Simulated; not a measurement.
BaAl4 (I4/mmm, No. 139)

Computed with revPBE (PAW).

Settings: plane-wave cutoff 520 eV, scalar-relativistic PAW data made under PBE.

Cell: relaxed at this level.

```yaml
equilibrium_volume_per_atom: 24.13 Å³/atom
lattice_parameter_a: 4.601 Å
lattice_parameter_c: 11.398 Å
```

Note: the volume lies 6 % above that of the published cell; the bulk modulus comes from volumes at which shape and atoms were relaxed.

Spin–orbit coupling is not included.

Static lattice: no zero-point or thermal effects.

It cost around 20 core-minutes (rough) of CPU time.

The program is a quantum-chemistry and plane-wave code.
